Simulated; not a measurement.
System: AlB2-type AlB2. Method: revPBE (PAW).

Numerical settings: plane-wave cutoff 520 eV, 24×24×18 k mesh (along the axes of the cell as run), Fermi–Dirac smearing 0.05 eV, scalar-relativistic PAW data made under PBE.

Cell (relaxed at this level):

```yaml
crystal:
  lattice:
    - [1.51013, -2.61562, 0.00000]
    - [1.51013, 2.61562, 0.00000]
    - [0.00000, 0.00000, 3.31071]
  atoms:
    - { symbol: Al, position: [0.00000, 0.00000, 0.00000] }
    - { symbol: B, position: [0.33333, 0.66667, 0.50000] }
    - { symbol: B, position: [0.66667, 0.33333, 0.50000] }
```

Predict the bulk modulus B0 and pressure derivative B′ of the bulk modulus.


bulk modulus B0: 173 GPa
pressure derivative B′ of the bulk modulus: 4.0

The run finds no gap.

Measured, for comparison: bulk modulus 170 ± 1 GPa (300 K, no zero-point or thermal correction, Al-deficient sample, Al0.89B2; as tabulated in Loa et al. (2002), arXiv:cond-mat/0206051). Computed (rounded) less measured: bulk modulus +2 %. A static lattice is as a rule a little smaller and stiffer than an uncorrected measurement, which narrows the difference in the bulk modulus and would widen misses of the other sign.

Note: the bulk modulus comes from volumes at which shape and atoms were relaxed.

Computed values are for the static lattice.

Computing time: very roughly 5 core-minutes.
